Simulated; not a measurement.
**Na2S: response to strain**

The parent structure is Na2S in the anti-fluorite structure (space group Fm-3m, No. 225; a = 6.5014 Å). Axes: x, y, z lie along the cube axes.

Strains are applied to the cell and any free atomic positions relax; under biaxial strain the out-of-plane vector relaxes too.

All numbers come from DFT with PBEsol, PAW potentials and a 420 eV plane-wave cutoff, scalar-relativistic without spin-orbit coupling.

Notes on the quantities. energy relative to the base: free energy F.

| biaxial strain, plane normal [111], relaxed out of plane (%) | energy relative to the base (meV/atom) |
|---|---|
| 0 | 0.0 |
| 0.42 | 0.1 |
| 0.83 | 0.6 |
| 1.25 | 1.3 |
| 1.67 | ? |
| 2.08 | 3.5 |
| 2.5 | 5.0 |

Problem. Fit ΔE = Aε² + Bε³ (ε in %) to the rows shown and predict the withheld row.

Solution. Least squares on the printed values gives A = 0.862 and B = -0.025 meV/atom (largest residual 0.1 meV/atom); this predicts 2.3 meV/atom, and the run gives 2.2 meV/atom, in agreement.

No phonon test of stability was made.
